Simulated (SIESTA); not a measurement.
Short convergence ladders for WSi₂ (I4mm, 3 atoms in the cell)

```
CELL_PARAMETERS angstrom
     -1.60018     1.60018     3.90326
      1.60018    -1.60018     3.90326
      1.60018     1.60018    -3.90326
ATOMIC_POSITIONS crystal
  Si 0.67141 0.67141 0.00000
  Si 0.33500 0.33500 0.00000
  W  0.00000 0.00000 0.00000
```

Base method: GGA PBE, numerical atomic orbitals TZP, PseudoDojo PBE standard norm-conserving potentials (rewritten from UPF to PSML) in SIESTA 5.4.2.

Base settings: XC.functional = GGA; XC.authors = PBE; potentials = PseudoDojo PBE standard; PAO.BasisSize = TZP; PAO.EnergyShift = 0.005 Ry; MeshCutoff = 300 Ry; kgrid.MonkhorstPack = 5 5 5; OccupationFunction = MP; OccupationMPOrder = 0; ElectronicTemperature = 0.1 eV.

Core times come from one kind of shared machine, to one figure; runs under 30 s give none.

**The cutoff of the real-space grid**

The k-mesh stays at the base's, so the ladder's end is converged at best in this setting alone.

Only quantities that move along the ladder and can be compared are tabulated.

| MeshCutoff | free energy less the last step's (meV/atom) | pressure (GPa) | largest difference of a force vector from the last step's (eV/Å) | core time / last (rough) |
|---|---|---|---|---|
| 120 Ry (123 Ry used) | -33.22 | 5.93 | 0.011 | 0.4 |
| 165 Ry (176 Ry used) | -16.06 | 5.60 | 0.007 | 0.4 |
| 300 Ry (325 Ry used) | -0.79 | 5.29 | 0.001 | 0.7 |
| 450 Ry (516 Ry used) | 0.00 | 5.27 | 0.000 | 1 |

Coarsest MeshCutoff that holds the pressure within 0.1 GPa of the last step, with all finer ones: 300 Ry (325 Ry used); the step before is off by 0.33 GPa.

Coarsest MeshCutoff that holds the free energy within 5 meV/atom of the last step, with all finer ones: 300 Ry (325 Ry used); the step before is off by 16 meV/atom.

Coarsest MeshCutoff that holds the forces within 0.01 eV/Å of the last step, with all finer ones: 165 Ry (176 Ry used), at about 0.4 of the last step's time; the step before is off by 0.011 eV/Å.

**The cutoff for other potential files**

Level: DFT, GGA PBE, numerical atomic orbitals TZP, PseudoDojo PBE stringent norm-conserving potentials (rewritten from UPF to PSML).

In this ladder: pseudopotentials = PseudoDojo PBE stringent. At 300 and 450 Ry they give the same pressures as the standard files, and at 300 Ry the same energy difference between the two cells, so this ladder is no test of harder potentials.

The second cell is the first with its lattice scaled by 0.98.

The k-mesh stays at the base's, so the ladder's end is converged at best in this setting alone.

Only quantities that move along the ladder and can be compared are tabulated.

| MeshCutoff | free energy less the last step's (meV/atom) | energy of the compressed cell less the first (meV/atom) | pressure (GPa) | largest difference of a force vector from the last step's (eV/Å) | core time / last (rough) |
|---|---|---|---|---|---|
| 135 Ry (167 Ry used) | -28.46 | 68.25 | 5.89 | 0.011 | 0.2 |
| 210 Ry (219 Ry used) | -6.50 | 65.92 | 5.39 | 0.004 | 0.2 |
| 300 Ry (325 Ry used) | -1.28 | 65.41 | 5.29 | 0.001 | 0.4 |
| 450 Ry (516 Ry used) | -0.48 | 64.91 | 5.27 | 0.000 | 0.6 |
| 600 Ry (707 Ry used) | 0.00 | 65.31 | 5.27 | 0.000 | 1 |

Coarsest MeshCutoff that holds the forces within 0.005 eV/Å of the last step, with all finer ones: 210 Ry (219 Ry used), at about 0.2 of the last step's time; the step before is off by 0.011 eV/Å.

Coarsest MeshCutoff that holds the pressure within 0.1 GPa of the last step, with all finer ones: 300 Ry (325 Ry used), at about 0.4 of the last step's time; the step before is off by 0.12 GPa.

Coarsest MeshCutoff that holds the free energy within 5 meV/atom of the last step, with all finer ones: 300 Ry (325 Ry used), at about 0.4 of the last step's time; the step before is off by 6.5 meV/atom.

The energy difference between the two cells stays within 1 meV/atom of the last step's from 210 Ry on, the total only from 450 Ry on: much of the error is common to both cells and cancels.

**The setting basis size**

Moved along: PAO.BasisSize.

The second cell is the first with its lattice scaled by 0.98.

The mesh stays at the base's, so the ladder's end is converged at best in this setting alone.

The sets are ordered by size and need not be nested.

Only quantities that move along the ladder and can be compared are tabulated.

| basis (functions) | energy of the compressed cell less the first (meV/atom) | pressure (GPa) | largest difference of a force vector from the last step's (eV/Å) |
|---|---|---|---|
| SZ (18) | 205.68 | 31.89 | 0.676 |
| SZP (31) | 96.74 | 11.25 | 0.063 |
| DZ (32) | 115.16 | 15.14 | 0.512 |
| TZP (59) | 65.41 | 5.29 | 0.000 |

Coarsest basis (functions) that holds the energy of the compressed cell less the first within 2 meV/atom: not settled: the last two steps still differ by 50 meV/atom, over half the tolerance, so the ladder does not show it.

Coarsest basis (functions) that holds the forces within 0.02 eV/Å: not settled: the last two steps still differ by 0.51 eV/Å, over half the tolerance, so the ladder does not show it.

Coarsest basis (functions) that holds the pressure within 1 GPa: not settled: the last two steps still differ by 9.8 GPa, over half the tolerance, so the ladder does not show it.

On the base run: the starting cell has typed, rounded lattice constants, without a prior relaxation at this level. Its lattice was rescaled by up to half a per cent. One atom was moved a little off its site on purpose. Spin polarisation is off. Values carry the incompleteness of an atom-centred basis. In the base run, with a pressure of about 5 GPa the cell is away from its equilibrium volume at this level. Without a gap this mesh is coarse (it stands for a supercell whose shortest vector is 16 Å).

Left out of this page: 1 run of the series failed or unconverged; 1 run of the series outside the window shown, repeating another row's setting, or not comparable.
